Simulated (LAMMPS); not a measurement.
Pressure dependence of SiO2 (quartz) at 1440 K, from the crystal.

Method: classical MD, Buckingham potential of van Beest, Kramer and van Santen, Phys. Rev. Lett. 64, 1955 (1990), used with rigid ions (no shells), PPPM sums, short-range terms cut at 10 Å, modified for these runs by an r^-4 repulsive force inside the short-range force's maximum (LAMMPS).

```
P (GPa)                                                                   state                  volume  coordination number of O by Si
-------  ----------------------------------------------------------------------  ----------------------  ------------------------------
0        solid that has left the starting structure; no diffusion seen in 21 ps  13.409 ± 0.010 Å³/atom        2.00 (counted to 2.30 Å)
2        solid that has left the starting structure; no diffusion seen in 21 ps  13.033 ± 0.009 Å³/atom        2.00 (counted to 2.26 Å)
5                                           crystal; no diffusion seen in 21 ps  12.072 ± 0.005 Å³/atom        2.00 (counted to 2.26 Å)
```

Caution (rows 0 and 5): in nature quartz is not the stable form at 1440 K at these pressures (tridymite is at 0 GPa, coesite at 5 GPa), and short runs can't rebuild the bonded network into another form.

Caution (row 5): a run this short can hold a crystal over, or a liquid under, the potential's own melting point, which these runs don't give.

At 0 and 2 GPa the bonded network is intact, and the change of structure is most likely the displacive one from low (α) to high (β) quartz. The drop in volume from 2 to 5 GPa is then not the compression of a single phase.

States go by the mean squared displacement: a species diffuses where it passes 1.5 Å², still rises and gives D over 1e-6 cm²/s; a crystal has left its structure where atoms lie 0.35 Å off their sites on average or a cubic box changes its shape by 3 %, or the axial ratios of another lie 8 % off the starting cell's, which the potential's own relaxation can also do.

The ± values are statistical; the model's systematic error is not in them.
